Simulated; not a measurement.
System: fluorite HfO₂ (high-temperature phase). Method: B3LYP (VWN-RPA form) (PAW).

Numerical settings: plane-wave cutoff 460 eV, 8×8×8 k mesh, Fermi–Dirac smearing 0.01 eV, scalar-relativistic PAW data made under PBE.

Properties against volume:

| V (Å³/atom) | P (GPa) | direct gap at Γ (eV) | smallest gap on the k mesh (eV) |
|---|---|---|---|
| 10.481 | 14.99 | 6.599 | 5.848 |
| 10.744 | 7.46 | 6.521 | 5.772 |
| 11.032 | 0.21 | 6.434 | 5.690 |
| 11.308 | -5.86 | 6.351 | 5.612 |
| 11.584 | -11.20 | 6.267 | 5.535 |

The fundamental gap (5.69 eV at the equilibrium volume, on the SCF mesh) lies elsewhere than Γ–Γ.

Note: symmetry holds this phase in the static calculation, where it need not be a minimum; held by symmetry at 0 K, a high-temperature phase can be a saddle point.

Spin–orbit coupling is not included.
